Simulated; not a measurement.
InP held on (001) AlAs takes an in-plane strain of -3.85 % and relaxes by +3.97 % along the normal; a/√2 of the free crystal is 4.215 Å.

Method: PBE (plane waves to 420 eV, PAW). No spin–orbit coupling. Its k-point mesh 8×8×5, Fermi–Dirac width 0.01 eV.

**Question.** Find the Poisson ratio that this response implies and the critical thickness by Matthews and Blakeslee for 60° dislocations in a single layer, h = b (1 − ν/4) [ln(h/b) + 1] / [4π f (1 + ν)].

**Answer.** ε⊥/ε∥ = −2ν/(1 − ν) gives ν = 0.34 (an average over this finite strain, with about 0.1 % of mesh error in the strains). With b = a/√2 = 4.21 Å and f = 0.0385, iteration ends at h ≈ 12 Å. The formula is an equilibrium bound; grown layers often stay strained beyond it.
